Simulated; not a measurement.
## Response to strain in V2O3

Start from V₂O₃ in the corundum structure (space group R-3c, No. 167; a = 4.9733 Å, c = 14.0094 Å (hexagonal axes); ferromagnetic). Axes: x lies along a and z along c of the hexagonal cell.

Strains are applied to the cell and any free atomic positions relax; under biaxial strain the out-of-plane vector relaxes too.

Calculations: r2SCAN/PAW, no spin-orbit coupling.

Notes on the quantities. pressure: mean of the normal stresses, compression positive.

| case | pressure | largest site moment | volume per atom |
|---|---|---|---|
| base | 0.0 GPa | 1.54 μB | 10.00 Å³ |
| biaxial strain −3.79 %, plane normal [001], relaxed out of plane | 8.6 GPa | 1.51 μB | 9.62 Å³ |
| biaxial strain +1.32 %, plane normal [001], relaxed out of plane | -2.8 GPa | 1.55 μB | 10.13 Å³ |
| biaxial strain +1.76 %, plane normal [001], relaxed out of plane | -3.7 GPa | 1.56 μB | 10.17 Å³ |
| biaxial strain +2.47 %, plane normal [001], relaxed out of plane | (withheld) | 1.56 μB | (withheld) |
| isotropic strain +2.95 % | -16.7 GPa | 1.60 μB | 10.91 Å³ |

**Question.** Some entries are withheld; estimate them.

**Answer.** 
- biaxial strain +2.47 %, plane normal [001], relaxed out of plane, pressure: -5.1 GPa
- biaxial strain +2.47 %, plane normal [001], relaxed out of plane, volume per atom: 10.24 Å³

The magnetic state is the one reached from the starting moments; the real material's order can differ, and small cells can't hold many antiferromagnetic ones. Stability against distortions was not tested. No Hubbard U is applied, and correlation can decide whether such a compound is a metal.
